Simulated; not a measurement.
Start of a relaxation of cubic SrHfO3 (1 1 0) on diamond (1 1 0) (film strained to the substrate, started from cuts of the bulks and a machine-learned relaxation; slabs C72 and Sr4Hf4O10, which can lie off the formulas), prepared with a machine-learned potential:

```yaml
crystal:
  lattice:
    - [6.18611, 0.00000, 0.00922]
    - [0.00000, 4.37424, 0.00054]
    - [1.58605, -1.45482, 26.46228]
  atoms:
    - { symbol: C, position: [0.90342, 0.61343, 0.08382] }
    - { symbol: C, position: [0.23632, 0.27973, 0.08401] }
    - { symbol: C, position: [0.56880, 0.94535, 0.08482] }
    - { symbol: C, position: [0.98670, 0.28028, 0.08377] }
    - { symbol: C, position: [0.32014, 0.94762, 0.08457] }
    - { symbol: C, position: [0.65358, 0.61525, 0.08471] }
    - { symbol: C, position: [0.24415, 0.75237, 0.03943] }
    - { symbol: C, position: [0.57318, 0.41742, 0.04128] }
    - { symbol: C, position: [0.90584, 0.08306, 0.03966] }
    - { symbol: C, position: [0.34235, 0.44745, 0.04045] }
    - { symbol: C, position: [0.67114, 0.11262, 0.04118] }
    - { symbol: C, position: [0.00555, 0.77857, 0.03845] }
    - { symbol: C, position: [0.54316, 0.97955, 0.18099] }
    - { symbol: C, position: [0.87668, 0.64614, 0.18066] }
    - { symbol: C, position: [0.20986, 0.31286, 0.18081] }
    - { symbol: C, position: [0.62635, 0.64577, 0.18098] }
    - { symbol: C, position: [0.95972, 0.31233, 0.18072] }
    - { symbol: C, position: [0.29292, 0.97910, 0.18081] }
    - { symbol: C, position: [0.89024, 0.13108, 0.13275] }
    - { symbol: C, position: [0.22322, 0.79735, 0.13286] }
    - { symbol: C, position: [0.55682, 0.46423, 0.13327] }
    - { symbol: C, position: [0.97251, 0.79542, 0.13261] }
    - { symbol: C, position: [0.30572, 0.46224, 0.13297] }
    - { symbol: C, position: [0.63897, 0.12908, 0.13330] }
    - { symbol: C, position: [0.18396, 0.34450, 0.27626] }
    - { symbol: C, position: [0.51728, 0.01120, 0.27631] }
    - { symbol: C, position: [0.85066, 0.67789, 0.27623] }
    - { symbol: C, position: [0.26727, 0.01112, 0.27626] }
    - { symbol: C, position: [0.60062, 0.67790, 0.27633] }
    - { symbol: C, position: [0.93395, 0.34448, 0.27625] }
    - { symbol: C, position: [0.53011, 0.49521, 0.22865] }
    - { symbol: C, position: [0.86348, 0.16188, 0.22850] }
    - { symbol: C, position: [0.19677, 0.82852, 0.22852] }
    - { symbol: C, position: [0.61349, 0.16205, 0.22866] }
    - { symbol: C, position: [0.94684, 0.82858, 0.22847] }
    - { symbol: C, position: [0.28016, 0.49528, 0.22856] }
    - { symbol: C, position: [0.82514, 0.70972, 0.37176] }
    - { symbol: C, position: [0.15851, 0.37622, 0.37173] }
    - { symbol: C, position: [0.49184, 0.04298, 0.37167] }
    - { symbol: C, position: [0.90856, 0.37643, 0.37177] }
    - { symbol: C, position: [0.24188, 0.04296, 0.37167] }
    - { symbol: C, position: [0.57519, 0.70981, 0.37174] }
    - { symbol: C, position: [0.17118, 0.86037, 0.32398] }
    - { symbol: C, position: [0.50454, 0.52714, 0.32404] }
    - { symbol: C, position: [0.83790, 0.19384, 0.32402] }
    - { symbol: C, position: [0.25452, 0.52703, 0.32401] }
    - { symbol: C, position: [0.58789, 0.19381, 0.32401] }
    - { symbol: C, position: [0.92116, 0.86042, 0.32401] }
    - { symbol: C, position: [0.46722, 0.07631, 0.46706] }
    - { symbol: C, position: [0.80016, 0.74266, 0.46754] }
    - { symbol: C, position: [0.13406, 0.40891, 0.46740] }
    - { symbol: C, position: [0.54915, 0.74084, 0.46739] }
    - { symbol: C, position: [0.88308, 0.40747, 0.46755] }
    - { symbol: C, position: [0.21610, 0.07323, 0.46712] }
    - { symbol: C, position: [0.81276, 0.22599, 0.41955] }
    - { symbol: C, position: [0.14598, 0.89231, 0.41938] }
    - { symbol: C, position: [0.47932, 0.55930, 0.41946] }
    - { symbol: C, position: [0.89567, 0.89208, 0.41954] }
    - { symbol: C, position: [0.22912, 0.55853, 0.41947] }
    - { symbol: C, position: [0.56253, 0.22551, 0.41935] }
    - { symbol: C, position: [0.10225, 0.42253, 0.56051] }
    - { symbol: C, position: [0.43555, 0.08940, 0.55884] }
    - { symbol: C, position: [0.76820, 0.75947, 0.56096] }
    - { symbol: C, position: [0.19965, 0.12062, 0.55913] }
    - { symbol: C, position: [0.53212, 0.78836, 0.56046] }
    - { symbol: C, position: [0.86636, 0.45266, 0.56100] }
    - { symbol: C, position: [0.45363, 0.59084, 0.51621] }
    - { symbol: C, position: [0.78770, 0.25738, 0.51609] }
    - { symbol: C, position: [0.11913, 0.92257, 0.51580] }
    - { symbol: C, position: [0.53880, 0.25925, 0.51568] }
    - { symbol: C, position: [0.87044, 0.92520, 0.51607] }
    - { symbol: C, position: [0.20376, 0.59107, 0.51630] }
    - { symbol: Sr, position: [0.30920, 0.15730, 0.65099] }
    - { symbol: Hf, position: [0.77685, 0.63024, 0.64192] }
    - { symbol: O, position: [0.75428, 0.17306, 0.65807] }
    - { symbol: Sr, position: [0.79661, 0.16664, 0.74851] }
    - { symbol: Hf, position: [0.24754, 0.68812, 0.74759] }
    - { symbol: O, position: [0.02035, 0.67990, 0.69149] }
    - { symbol: O, position: [0.49217, 0.67571, 0.69112] }
    - { symbol: O, position: [0.22977, 0.18894, 0.75099] }
    - { symbol: Sr, position: [0.26993, 0.24179, 0.85263] }
    - { symbol: Hf, position: [0.71648, 0.72145, 0.85298] }
    - { symbol: O, position: [0.47222, 0.70309, 0.80131] }
    - { symbol: O, position: [0.97119, 0.69746, 0.79887] }
    - { symbol: O, position: [0.70211, 0.21072, 0.84992] }
    - { symbol: Sr, position: [0.72554, 0.25880, 0.95052] }
    - { symbol: Hf, position: [0.18175, 0.77044, 0.95840] }
    - { symbol: O, position: [0.92579, 0.72550, 0.91023] }
    - { symbol: O, position: [0.45246, 0.71986, 0.90764] }
    - { symbol: O, position: [0.17014, 0.22642, 0.94340] }
```

Level of theory: PBE (plane waves to 420 eV, PAW). Scalar-relativistic, without spin–orbit coupling; the runs are not spin-polarised. Its k-point mesh 4×5×1, Fermi–Dirac width 0.05 eV.

Held fixed: cell quantities a, b, gamma; free forces relaxed under 0.04 eV/Å.

Task: What does it relax into, and how much energy is released?

Result: The energy falls by 1.486 eV, and the end has space group P1.

```yaml
crystal:
  lattice:
    - [6.18513, -0.00179, -0.11033]
    - [-0.00108, 4.37226, -0.13161]
    - [1.07485, -2.25398, 26.42814]
  atoms:
    - { symbol: C, position: [0.87623, 0.54389, 0.08367] }
    - { symbol: C, position: [0.20611, 0.20760, 0.08379] }
    - { symbol: C, position: [0.53932, 0.87380, 0.08455] }
    - { symbol: C, position: [0.96076, 0.21756, 0.08350] }
    - { symbol: C, position: [0.29353, 0.88183, 0.08472] }
    - { symbol: C, position: [0.63023, 0.55378, 0.08451] }
    - { symbol: C, position: [0.21170, 0.67685, 0.03794] }
    - { symbol: C, position: [0.53933, 0.33468, 0.04162] }
    - { symbol: C, position: [0.87075, 0.99671, 0.03939] }
    - { symbol: C, position: [0.31048, 0.37463, 0.04421] }
    - { symbol: C, position: [0.63988, 0.03648, 0.04400] }
    - { symbol: C, position: [0.96741, 0.69000, 0.03879] }
    - { symbol: C, position: [0.53338, 0.94726, 0.18074] }
    - { symbol: C, position: [0.86704, 0.61387, 0.18047] }
    - { symbol: C, position: [0.20004, 0.28017, 0.18059] }
    - { symbol: C, position: [0.61726, 0.61450, 0.18074] }
    - { symbol: C, position: [0.95032, 0.28073, 0.18041] }
    - { symbol: C, position: [0.28350, 0.94740, 0.18070] }
    - { symbol: C, position: [0.87126, 0.07971, 0.13231] }
    - { symbol: C, position: [0.20456, 0.74758, 0.13270] }
    - { symbol: C, position: [0.53871, 0.41425, 0.13290] }
    - { symbol: C, position: [0.95500, 0.74700, 0.13250] }
    - { symbol: C, position: [0.28905, 0.41557, 0.13306] }
    - { symbol: C, position: [0.62194, 0.08192, 0.13307] }
    - { symbol: C, position: [0.19080, 0.34724, 0.27643] }
    - { symbol: C, position: [0.52418, 0.01393, 0.27648] }
    - { symbol: C, position: [0.85752, 0.68050, 0.27641] }
    - { symbol: C, position: [0.27416, 0.01401, 0.27648] }
    - { symbol: C, position: [0.60753, 0.68063, 0.27647] }
    - { symbol: C, position: [0.94086, 0.34720, 0.27639] }
    - { symbol: C, position: [0.52891, 0.48071, 0.22860] }
    - { symbol: C, position: [0.86219, 0.14709, 0.22842] }
    - { symbol: C, position: [0.19550, 0.81404, 0.22856] }
    - { symbol: C, position: [0.61228, 0.14751, 0.22861] }
    - { symbol: C, position: [0.94557, 0.81387, 0.22849] }
    - { symbol: C, position: [0.27895, 0.48085, 0.22857] }
    - { symbol: C, position: [0.84802, 0.74676, 0.37223] }
    - { symbol: C, position: [0.18138, 0.41393, 0.37223] }
    - { symbol: C, position: [0.51479, 0.08036, 0.37226] }
    - { symbol: C, position: [0.93144, 0.41365, 0.37225] }
    - { symbol: C, position: [0.26481, 0.08090, 0.37232] }
    - { symbol: C, position: [0.59806, 0.74693, 0.37223] }
    - { symbol: C, position: [0.18612, 0.88063, 0.32438] }
    - { symbol: C, position: [0.51948, 0.54714, 0.32434] }
    - { symbol: C, position: [0.85277, 0.21370, 0.32431] }
    - { symbol: C, position: [0.26948, 0.54734, 0.32435] }
    - { symbol: C, position: [0.60279, 0.21382, 0.32436] }
    - { symbol: C, position: [0.93616, 0.88047, 0.32435] }
    - { symbol: C, position: [0.50542, 0.14656, 0.46819] }
    - { symbol: C, position: [0.83797, 0.81160, 0.46779] }
    - { symbol: C, position: [0.17198, 0.48072, 0.46797] }
    - { symbol: C, position: [0.58856, 0.81273, 0.46806] }
    - { symbol: C, position: [0.92207, 0.47984, 0.46823] }
    - { symbol: C, position: [0.25574, 0.14928, 0.46821] }
    - { symbol: C, position: [0.84321, 0.27988, 0.42013] }
    - { symbol: C, position: [0.17664, 0.94744, 0.42030] }
    - { symbol: C, position: [0.51003, 0.61328, 0.42010] }
    - { symbol: C, position: [0.92695, 0.94721, 0.42023] }
    - { symbol: C, position: [0.26020, 0.61450, 0.42015] }
    - { symbol: C, position: [0.59334, 0.28007, 0.42019] }
    - { symbol: C, position: [0.15617, 0.52801, 0.55907] }
    - { symbol: C, position: [0.49757, 0.21048, 0.56395] }
    - { symbol: C, position: [0.81547, 0.84728, 0.55664] }
    - { symbol: C, position: [0.25869, 0.23671, 0.55968] }
    - { symbol: C, position: [0.58261, 0.88169, 0.56264] }
    - { symbol: C, position: [0.91546, 0.55525, 0.56361] }
    - { symbol: C, position: [0.49923, 0.67607, 0.51617] }
    - { symbol: C, position: [0.83112, 0.34277, 0.51601] }
    - { symbol: C, position: [0.16646, 0.01289, 0.51731] }
    - { symbol: C, position: [0.58516, 0.34760, 0.51636] }
    - { symbol: C, position: [0.91949, 0.01904, 0.51721] }
    - { symbol: C, position: [0.25339, 0.68780, 0.51666] }
    - { symbol: Sr, position: [0.24357, 0.02673, 0.64796] }
    - { symbol: Hf, position: [0.69359, 0.52422, 0.63941] }
    - { symbol: O, position: [0.69691, 0.08930, 0.65909] }
    - { symbol: Sr, position: [0.76092, 0.11001, 0.74722] }
    - { symbol: Hf, position: [0.19455, 0.61193, 0.74486] }
    - { symbol: O, position: [0.95053, 0.60162, 0.69040] }
    - { symbol: O, position: [0.41054, 0.58525, 0.68445] }
    - { symbol: O, position: [0.18252, 0.12688, 0.74807] }
    - { symbol: Sr, position: [0.25195, 0.19876, 0.85005] }
    - { symbol: Hf, position: [0.68590, 0.69787, 0.85182] }
    - { symbol: O, position: [0.42468, 0.66020, 0.80112] }
    - { symbol: O, position: [0.92539, 0.65217, 0.79721] }
    - { symbol: O, position: [0.66946, 0.18618, 0.85086] }
    - { symbol: Sr, position: [0.73510, 0.28247, 0.95105] }
    - { symbol: Hf, position: [0.16771, 0.78222, 0.95563] }
    - { symbol: O, position: [0.89172, 0.72710, 0.91198] }
    - { symbol: O, position: [0.42503, 0.71026, 0.90757] }
    - { symbol: O, position: [0.15283, 0.23271, 0.94268] }
```
